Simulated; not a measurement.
We consider GaS (P6₃/mmc, No. 194, 8 atoms in the cell; start mp-556742), described by PBE-D3(BJ) (plane waves, PAW).

Rigid layers of the crystal as relaxed at this level are moved apart:

```csv
run,layer repeat (Å),energy against free layers (meV/Å²),gap on the mesh (eV)
1,7.7908,-18.12,1.660
2,7.9908,-17.11,1.822
3,8.3908,-14.05,2.056
4,8.9908,-9.56,2.274
5,10.991,-2.67,2.505
```

The energy is still falling at the shortest layer repeat run, 7.79 Å, where the stress still pulls the layers together. The minimum thus lies at a shorter repeat, outside these points.

Spin–orbit coupling is not included.

A start named mp-… is a Materials Project structure, which need not be a measured phase.
